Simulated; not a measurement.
System: L1₀ (CuAu-type) FePd. Method: PBEsol (PAW).

Run with plane-wave cutoff 520 eV, 20×20×16 k mesh (along the axes of the cell as run), Fermi–Dirac smearing 0.05 eV, spin-polarised with parallel moments, scalar-relativistic PAW data made under PBE.

Response to compression and expansion (c/a stays at 1.393):

Shape and atoms are relaxed at each volume.

| V (Å³/atom) | P (GPa) | moment (μB per cell of 2 atoms) |
|---|---|---|
| 12.665 | 8.91 | 3.20 |
| 12.929 | 4.18 | 3.22 |
| 13.192 | -0.01 | 3.25 |
| 13.456 | -3.70 | 3.27 |
| 13.720 | -6.96 | 3.29 |
